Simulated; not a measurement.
**Rock-salt LaS**

Method: PBE (PAW).

Numerical settings: plane-wave cutoff 500 eV, scalar-relativistic PAW data made under PBE.

Cell: relaxed at this level.

For rock-salt LaS, the volume per atom is 25.46 Å³/atom and the lattice parameter a is 5.884 Å.

Note: the relaxation could not lower the start's symmetry, so the cell can be a saddle point above a distorted one.

Spin–orbit coupling is not included.

The computed numbers hold no vibrational or temperature effects.

The program is a code for electronic structure.
